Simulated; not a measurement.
## CrPdO2 (space group R-3m, No. 166; ferromagnetic; a cell from a computed database, its experimental status unchecked)

CrPdO2 is modelled in the trigonal space group R-3m, hexagonal axes (No. 166), Pearson symbol hR4. Conventional cell: a = 2.9473 Å, b = 2.9473 Å, c = 17.9156 Å, α = 90.00°, β = 90.00°, γ = 120.00°. Cr on 3b is surrounded by 6 O at 1.974 Å (octahedral). Pd on 3a has 2 O at 1.986 Å (linear). O on 6c is coordinated by 3 Cr at 1.974 Å and 1 Pd at 1.986 Å (tetrahedral). (Neighbours: up to the widest gap in distance over summed covalent radii, below 1.35, at either atom; cation-cation and far metal-metal contacts left out.)
(The calculation used a cell of 4 atoms; values per cell refer to that cell.)

Computed with PBEsol+U (U_eff on d states: Cr 3.70 eV), spin-orbit coupling left out. k-mesh 17×17×17 (Γ-centred); smearing 0.05 eV (Fermi–Dirac).

| Quantity | Result |
|---|---|
| Volume per atom | 11.23 Å³ |
| Density | 7.04 g/cm³ |
| Band gap | zero |
| Magnetic state | ferromagnetic |
| Total energy | -2843.922 eV/atom (σ→0; compares only within this code and set-up) |

The magnetic state is the one reached from the starting moments; the real material's order can differ, and small cells can't hold many antiferromagnetic ones. The k-mesh was held below the usual density. Whether these cells are dynamically stable was not tested.
